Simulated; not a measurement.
Start of a relaxation of SnS2 on ZrSe2 (ZrSe2 octahedral (1T); SnS2 octahedral (1T); layers strained to one cell):

```
CELL_PARAMETERS angstrom
      3.75505     0.00000     0.00000
     -1.87752     3.25197     0.00000
      0.00000     0.00000    27.22000
ATOMIC_POSITIONS crystal
  Se 0.66667 0.33333 0.33064
  Zr 0.00000 0.00000 0.38868
  Se 0.33333 0.66667 0.44673
  S  0.00000 0.00000 0.56062
  Sn 0.66667 0.33333 0.61499
  S  0.33333 0.66667 0.66936
```

Computed with PBE+D3(BJ) (plane waves to 420 eV, PAW). Scalar-relativistic, without spin–orbit coupling. Its k-point mesh 9×9×1, Fermi–Dirac width 0.01 eV. A dipole correction is on.

Held fixed: the whole cell; free forces relaxed under 0.012 eV/Å.

### Question
What does it relax into, and how much energy is released?

### Answer
The energy falls by 0.014 eV, and the end has space group P3m1, which the start had and the run cannot lower; the largest move of an atom within the cell is 0.110 Å (S6).

```
CELL_PARAMETERS angstrom
      3.75505     0.00000     0.00000
     -1.87752     3.25197     0.00000
      0.00000     0.00000    27.22000
ATOMIC_POSITIONS crystal
  Se 0.66667 0.33333 0.33320
  Zr 0.00000 0.00000 0.39169
  Se 0.33333 0.66667 0.45013
  S  0.00000 0.00000 0.55869
  Sn 0.66667 0.33333 0.61199
  S  0.33333 0.66667 0.66532
```
